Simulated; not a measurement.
Consider the following.

End structure of Si on the 1x1 (111) surface of fcc Ag, one in a 2x2 cell, started at the site 'hollow Ag-Ag-Ag over Ag at depth 2.4 Å':

```yaml
crystal:
  lattice:
    - [5.86677, 0.00000, 0.00000]
    - [-2.93338, 5.08077, 0.00000]
    - [0.00000, 0.00000, 26.50000]
  atoms:
    - { symbol: Ag, position: [0.16667, 0.33333, 0.36572] }
    - { symbol: Ag, position: [0.16667, 0.83333, 0.36572] }
    - { symbol: Ag, position: [0.66667, 0.33333, 0.36572] }
    - { symbol: Ag, position: [0.66667, 0.83333, 0.36572] }
    - { symbol: Ag, position: [0.33333, 0.16667, 0.45551] }
    - { symbol: Ag, position: [0.33333, 0.66667, 0.45551] }
    - { symbol: Ag, position: [0.83333, 0.16667, 0.45551] }
    - { symbol: Ag, position: [0.83333, 0.66667, 0.45551] }
    - { symbol: Ag, position: [0.00000, 0.00000, 0.54451] }
    - { symbol: Ag, position: [0.99886, 0.49943, 0.54506] }
    - { symbol: Ag, position: [0.50057, 0.00114, 0.54506] }
    - { symbol: Ag, position: [0.50057, 0.49943, 0.54506] }
    - { symbol: Ag, position: [0.17177, 0.34353, 0.63476] }
    - { symbol: Ag, position: [0.17177, 0.82823, 0.63476] }
    - { symbol: Ag, position: [0.66667, 0.33333, 0.64027] }
    - { symbol: Ag, position: [0.65647, 0.82823, 0.63476] }
    - { symbol: Si, position: [0.00000, 0.00000, 0.70010] }
```

Model: 17-atom slab, 7.1 Å thick at the start under the adsorbate (thin: gaps and levels are the slab's own), 6x6x1 mesh, Fermi-Dirac 0.1 eV, dipole correction, 8 atoms held, the rest relaxed; start symmetry kept, larger cells not searched; spin-polarised, no spin-orbit, no U, no dispersion correction. The starting moment vanished. At the end it is bonded to 3 Ag. In PBE this state lies 0.06 eV over the lowest of the starts that converged ('hollow Ag-Ag-Ag over Ag at depth 4.7 Å').

A negative adsorption energy means that the adsorbate is more stable on the surface than in its reference.

Predict the adsorption energy against bulk silicon (per Si atom, not a free atom) from the program with PBE.

1.44 eV

What is the computed work function of the top face (PBE)?

4.78 eV

Give the change of the work function at the level PBE.

0.34 eV

What change of the step from the bottom to the top vacuum level, against the clean slab does PBE give?

0.29 eV
